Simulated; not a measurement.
```xyz
20
Lattice="3.2795 0.0000 0.0000 -1.6397 2.8401 0.0000 0.0000 0.0000 28.3156" Properties=species:S:1:pos:R:3 pbc="T T T"
Zn     0.0000     1.8934     0.0783
O      0.0000     1.8934     2.0620
Zn     1.6397     0.9467     2.7352
O      1.6397     0.9467     4.7185
Zn     0.0000     1.8934     5.3921
O      0.0000     1.8934     7.3755
Zn     1.6397     0.9467     8.0489
O      1.6397     0.9467    10.0323
Zn     0.0000     1.8934    10.7057
O      0.0000     1.8934    12.6888
Zn     1.6397     0.9467    13.3638
O      1.6397     0.9467    15.3448
Zn     0.0000     1.8934    16.0235
O      0.0000     1.8934    17.9769
Cd     1.6397     0.9467    19.0333
O      1.6397     0.9467    21.2082
Cd     0.0000     1.8934    22.2682
O      0.0000     1.8934    24.4476
Cd     1.6397     0.9467    25.5049
O      1.6397     0.9467    27.7211
```

Calculation: PBE (plane waves to 420 eV, PAW). No spin–orbit coupling; PBE gaps are too small against experiment. Its k-point mesh 12×12×1, Fermi–Dirac width 0.01 eV.

This cell holds two materials in layers. Name them, and give its gap.

A (0001) superlattice of 7 layers of ZnO and 3 of CdO (both in the wurtzite type), in-plane lattice that of ZnO; the cell holds Zn7O10Cd3 (CdO held in this type, which need not be the stable form).
| Quantity | Value |
|---|---|
| strain of bulk CdO held on this lattice, in plane and along the normal | -10.64 %, then +11.66 % |
| PBE gap of the superlattice over the mesh and listed points off it | under 0.05 eV |
